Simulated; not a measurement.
A periodic cell of Zn (hcp) whose third vector is tilted, so that it holds one planar fault; atoms relaxed along the normal.

```
Zn
1.0
    2.63706     0.00000     0.00000
    0.00000     5.08837     0.00000
    0.43951     0.00000    13.70258
Zn
12
Direct
  0.49045   0.00000   0.05728
  0.34288   0.50000   0.94272
  0.85242   0.00000   0.88546
  0.98091   0.50000   0.11454
  0.43513   0.00000   0.38919
  0.45335   0.50000   0.27992
  0.96278   0.00000   0.22334
  0.92578   0.50000   0.44534
  0.37999   0.00000   0.72008
  0.39820   0.50000   0.61081
  0.90756   0.00000   0.55466
  0.87056   0.50000   0.77666
```

k-points: Γ-centred 15×8×3 mesh; occupations: Fermi-Dirac, 0.10 eV; spin polarisation not allowed. Spin-orbit coupling is left out.

Question: By how much is the crystal slipped, and what fault energy does PBE give against the unslipped cell?

Answer: On the prismatic {10-10} plane the upper crystal moved by 2/12 of 1/3<11-20>, a shift of (0.44, 0.00) Å; the fault energy is 185 mJ/m² at the held height of the stack.
